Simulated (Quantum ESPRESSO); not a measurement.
Quantum ESPRESSO run on BN (R3m, 2 atoms in the cell): relaxation of the atoms.

Computed with LDA (PZ), PSlibrary ultrasoft (LDA) pseudopotentials (plane waves; Quantum ESPRESSO 7.5).

Input as run:

```fortran
&CONTROL
  calculation = 'relax',
  prefix = 'run',
  outdir = './tmp',
  pseudo_dir = './',
  forc_conv_thr = 1.9e-03,
/
&SYSTEM
  ibrav = 0,
  nat = 2,
  ntyp = 2,
  ecutwfc = 50,
  ecutrho = 350,
  occupations = 'fixed',
  nbnd = 6,
/
&ELECTRONS
  conv_thr = 1e-8,
  mixing_beta = 0.7,
/
&IONS
/
ATOMIC_SPECIES
B     10.8100  B.pz-n-rrkjus_psl.1.0.0.UPF
N     14.0070  N.pz-n-rrkjus_psl.1.0.0.UPF
ATOMIC_POSITIONS {bohr}
B     0.0000000000    0.0000000000   19.3415632505
N     0.0000000000    0.0000000000    6.3439244096
K_POINTS {automatic}
12 12 12  0 0 0
CELL_PARAMETERS {angstrom}
   1.2473667056     0.7201675033     3.3628140000
  -1.2473667056     0.7201675033     3.3628140000
   0.0000000000    -1.4403350066     3.3628140000
```

The program printed (abridged):

```
     Self-consistent Calculation

     iteration #  1     ecut=    50.00 Ry     beta= 0.70

     negative rho (up, down):  5.926E-05 0.000E+00

     total energy              =     -26.81605627 Ry
     estimated scf accuracy    <       0.40755214 Ry

     iteration #  2     ecut=    50.00 Ry     beta= 0.70

     negative rho (up, down):  7.263E-05 0.000E+00

     total energy              =     -26.91034152 Ry
     estimated scf accuracy    <       0.22009792 Ry

     iteration #  3     ecut=    50.00 Ry     beta= 0.70

     negative rho (up, down):  6.625E-04 0.000E+00

     total energy              =     -26.95425520 Ry
     estimated scf accuracy    <       0.00224553 Ry

   [... 4 blocks of this kind left out ...]

     iteration #  8     ecut=    50.00 Ry     beta= 0.70

     negative rho (up, down):  9.614E-04 0.000E+00

     total energy              =     -26.95482380 Ry
     estimated scf accuracy    <       0.00000002 Ry

     iteration #  9     ecut=    50.00 Ry     beta= 0.70

     negative rho (up, down):  9.617E-04 0.000E+00
     End of self-consistent calculation

     Number of k-points >= 100: set verbosity='high' to print the bands.

     highest occupied, lowest unoccupied level (ev):     4.3521    8.6229

!    total energy              =     -26.95482380 Ry
     estimated scf accuracy    <          1.6E-09 Ry

     convergence has been achieved in   9 iterations

     negative rho (up, down):  9.617E-04 0.000E+00

     Forces acting on atoms (cartesian axes, Ry/au):

     atom    1 type  1   force =     0.00000000    0.00000000   -0.07442537
     atom    2 type  2   force =    -0.00000000   -0.00000000    0.07442537

     Total force =     0.105253     Total SCF correction =     0.000003

     BFGS Geometry Optimization
     Energy error            =      1.1E-02 Ry
     Gradient error          =      7.4E-02 Ry/Bohr

   [... lines left out ...]
     highest occupied, lowest unoccupied level (ev):     4.3764    8.5338
!    total energy              =     -26.96535013 Ry
     Total force =     0.000000     Total SCF correction =     0.000001
     bfgs converged in   4 scf cycles and   3 bfgs steps
   [... lines left out ...]
     (criteria: energy <  1.0E-04 Ry, force <  1.9E-03 Ry/Bohr)

     End of BFGS Geometry Optimization

     Final energy             =     -26.9653501282 Ry

     File ./tmp/run.bfgs deleted, as requested
Begin final coordinates

ATOMIC_POSITIONS (bohr)
B                0.0000000000        0.0000000000       19.1998427217
N                0.0000000000        0.0000000000        6.4856449384
End final coordinates

   JOB DONE.
```

The run converged. 

Summary of the result:
| Item | Value |
|---|---|
| Free energy E − TS | -366.8823 eV |
| Top of the valence band (on the code's own zero) | 4.38 eV |
| Gap on the k-point mesh | 4.16 eV |
| Relaxation steps | 3 |

The starting cell comes from a database of computed structures (which also holds hypothetical and non-ambient phases and stackings), without a prior relaxation at this level. Its lattice was rescaled by up to half a per cent. For this run, on top of that: one atom moved by 0.15 angstrom. The relaxation keeps the symmetry of its start, so its end need not be a minimum.
